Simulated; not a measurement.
A self-consistent single point of Sr2FeMoO6 (I4/mmm, 10 atoms in the cell) with the unnamed code.

Method: PBEsol, default PAW files made with PBE (plane waves; the unnamed code).

```
CELL_PARAMETERS angstrom
     -2.80261     2.80261     3.97678
      2.80261    -2.80261     3.97678
      2.80261     2.80261    -3.97678
ATOMIC_POSITIONS crystal
  Sr 0.75000 0.25000 0.50000
  Sr 0.25000 0.75000 0.50000
  Mo 0.50000 0.50000 0.00000
  Fe 0.00000 0.00000 0.00000
  O  0.23500 0.23500 0.00000
  O  0.76500 0.76500 0.00000
  O  0.24800 0.24800 0.49600
  O  0.24800 0.75200 0.00000
  O  0.75200 0.75200 0.50400
  O  0.75200 0.24800 0.00000
```
Moments meant for the start (each program seeds them in its own way; μB, in the order of the atoms Sr Sr Mo Fe O O O O O O): 0.0 0.0 0.0 4.0 0.0 0.0 0.0 0.0 0.0 0.0.

Reference input (self-consistent single point, DFT, PBEsol, plane waves, default PAW files made with PBE): kpoints.mp_grid.grid = 5 5 5; hamiltonian.xc = pbesol; hamiltonian.pseudopotentials = {kind: paw} (the program's default PAW files); magnetization.spin_polarized = true; scf.occupations.method = cold; scf.occupations.width = 0.0147 Ry. This run's input differs from it in these lines:

```diff
@@ -28,3 +28,3 @@
   occupations:
-    method: cold
+    method: gaussian
     width: 0.0147 Ry
```

Output (repeated stretches shortened):

```
SCF iter   1: F=—  HF=-19708.037602 eV  |F-HF|=—  |Δ(HF+E_count)|=         —  Δρ=5.99e-2 (↑5.85e-2 ↓5.99e-2)  dr2=3.47e1  dr2_m=1.23e-1  M=3.805 μB ∫|m|=3.857 μB  β_m=0.30  ethr=3.10e-3  ⟨swp⟩=8.0  Hψ=8711  notcnv=0
Mixer restart at iter 1: flushing history
all-band conjugate gradients solve this SCF's bands
preconditioner: auto → Kerker (q_TF=auto, 2.564 Å⁻¹)
spin=Collinear: Kerker preconditioning applied to the charge; magnetization (m = ρ↑ − ρ↓) channel mixes plain (no charge-response kernel on spin).
   [... lines left out ...]
SCF iter  14: F=—  HF=-19703.360524 eV  |F-HF|=—  |Δ(HF+E_count)|=   4.06e-8  Δρ=3.28e-6 (↑2.84e-6 ↓3.28e-6)  dr2=1.86e-8  dr2_m=7.37e-9  M=3.123 μB ∫|m|=4.371 μB  β_m=0.93  ethr=3.18e-10  ⟨swp⟩=2.1  Hψ=3521  notcnv=0  defer=123
SCF iter  15: F=-19703.360524 eV  HF=-19703.360524 eV  |F-HF|=3.45e-8  |Δ(HF+E_count)|=   1.59e-8  Δρ=2.72e-6 (↑2.11e-6 ↓2.72e-6)  dr2=3.86e-8  dr2_m=9.97e-10  M=3.123 μB ∫|m|=4.371 μB  ethr=2.16e-11  ⟨swp⟩=10.9  Hψ=9270  notcnv=0
SCF 1 converged in 15 iterations: F = -19703.360524 eV  dr2 = 3.86e-8
Magnetization: 3.1233 μB (44.5616 up, 41.4384 down)
Absolute magnetization: 4.3795 μB (∫|ρ↑−ρ↓|, with the PAW one-centre terms)
Spin contamination: 0.6525 ħ² per cell (⟨S²⟩ above its minimum at these occupations)
Per-site moments (μB) at R_I (Å): [(-0.0005446033898400713, 1.1571240228414967), (-0.0005446033898399645, 1.1571240228414967), (-0.3405273400676754, 0.8240096720926271), (2.99265361721642, 0.7709986102499999), (0.06480846674113785, 0.77099861025), [...]
Free energy (F): -19703.360524 eV
Internal energy: -19703.290167 eV  (E = F + TS)
E sigma→0 (E₀):  -19703.325346 eV
Entropy (-TS):   -0.070357 eV (-7.036 meV/atom)
Fermi energy:    11.730121 eV
--- Forces (eV/Å), atoms counted from 1 ---
  atom   1  Sr     0.00000000     0.00000000     0.00000000
   [... lines left out ...]
  atom  10  O      1.31493374    -1.31493374     0.00000000
--- Stress (GPa, compression-positive) ---
       -8.704572       0.000000       0.000000
        0.000000      -8.704572       0.000000
        0.000000      -0.000000     -10.648308
  P = ⅓ Tr σ = -9.3525 GPa (-93.525 kbar)
  The stress holds the Pulay correction. Without it, at fixed plane waves, as pw.x and ABINIT print it: P = -9.9746 GPa
```

The run converged in 15 iterations. Against the reference run the free energy drops by 3.3 meV/atom, the pressure hardly changes (-9.28 to -9.35 GPa), the largest force goes from 2.889 to 2.856 eV/Å and the size of the net moment hardly changes (0.32 to 0.31 μB/atom).

The starting cell comes from a database of published, mostly measured structures (it also holds non-ambient and calculated ones), without a prior relaxation at this level. Its lattice was rescaled by a random factor within 2.5 % of one. The magnetic order is the one reached from the typed start; others were not searched systematically. With a pressure of about -9 GPa the cell is away from its equilibrium volume at this level. Forces in this geometry exceed 1 eV/Å. The unnamed code's pressure includes its estimate of the finite-basis (Pulay) stress. Without the estimate this run gives -9.97 GPa.

Keys are those of the unnamed code.
